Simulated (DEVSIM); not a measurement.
Device: Mo/ZrO2/n-Ge capacitor, at 300 K.

```csv
layer (left to right),material,thickness (nm),Nd (cm⁻³)
1,ZrO2,2.90,-
2,Ge,14000,1.7e15
```

Metal gate on the left, work function 4.6 eV. Fixed charge at the semiconductor interface 4.2e11 cm⁻² (in units of +e); no interface traps.

This is a model device: material constants are rounded textbook-type values typed into the input, and sizes, dopings and lifetimes were drawn at random. Values at 300 K.

| parameter | ZrO2 | Ge |
|---|---|---|
| gap (eV) | 5.7 | 0.664 |
| affinity (eV) | 2.6 | 4 |
| permittivity | 25 | 16 |
| Nc (cm⁻³) | - | 1.04e19 |
| Nv (cm⁻³) | - | 6e18 |

Simulated with DEVSIM: 1D Poisson equation in equilibrium, Boltzmann statistics, complete ionisation; no quantum confinement or tunnelling. Metal contacts follow the ideal Schottky-Mott rule: no Fermi-level pinning, no interface dipoles.

Question: Tabulate band edges, carrier densities and field at 0.2 V on the gate.

Answer: Energies count from the Fermi level of the right contact; mesh points crowd at the junctions.

```csv
x (μm),Ec (eV),Ev (eV),n (cm⁻³),p (cm⁻³),field (V/cm)
0.000,1.800,-3.900,< 1e2,< 1e2,-35000
0.001075,1.796,-3.904,< 1e2,< 1e2,-35000
0.002234,1.792,-3.908,< 1e2,< 1e2,-35000
0.003368,0.389,-0.275,3.0e12,1.5e14,-7300
0.006723,0.387,-0.277,3.3e12,1.3e14,-7300
0.01337,0.382,-0.282,3.9e12,1.1e14,-7100
0.02981,0.371,-0.293,6.2e12,7.1e13,-6800
0.08765,0.335,-0.329,2.5e13,1.8e13,-5700
0.2091,0.279,-0.385,2.1e14,2.1e12,-3500
0.4857,0.232,-0.432,1.3e15,3.3e11,-560
1.131,0.225,-0.439,1.7e15,2.6e11,≈ 0
3.577,0.225,-0.439,1.7e15,2.6e11,≈ 0
8.094,0.225,-0.439,1.7e15,2.6e11,≈ 0
11.47,0.225,-0.439,1.7e15,2.6e11,≈ 0
13.20,0.225,-0.439,1.7e15,2.6e11,≈ 0
13.66,0.225,-0.439,1.7e15,2.6e11,≈ 0
13.86,0.225,-0.439,1.7e15,2.6e11,≈ 0
13.94,0.225,-0.439,1.7e15,2.6e11,≈ 0
13.98,0.225,-0.439,1.7e15,2.6e11,≈ 0
14.00,0.225,-0.439,1.7e15,2.6e11,≈ 0
14.00,0.225,-0.439,1.7e15,2.6e11,≈ 0
14.00,0.225,-0.439,1.7e15,2.6e11,≈ 0
```
